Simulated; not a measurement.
A junction of CsPbBr3 and CsSnBr3 (cubic perovskite type) with the (001) plane, the lattice of CsSnBr3, an extra in-plane strain of -2 %, plain interfaces has a valence offset of +0.97 eV and a conduction offset of -0.09 eV (CsSnBr3 less CsPbBr3; cell of 4/4 layers).

Plane-wave PAW runs of the program at 420 eV without spin–orbit coupling: superlattices relaxed at PBE give the line-up of the potential, and HSE06 the edges of the strained bulks, on coarser meshes and at the points of PBE's edges. Conduction edges are the lowest valleys, and lattices are PBE's, which mostly lie over measured ones. Materials are held in the type named, stable or not.

The perovskites are held untilted by symmetry.

The pair is picked from cases where an offset moves by 0.05 eV or more; larger jumps than 0.2 eV per 1 % of strain, or 0.6 eV, are left out as doubtful line-ups.

Q: How do they change on going to an extra in-plane strain of +3 %, all else kept?

A: The valence offset stays within 0.05 eV, at +0.94 eV, and the conduction offset moves by -0.15 eV to -0.24 eV.
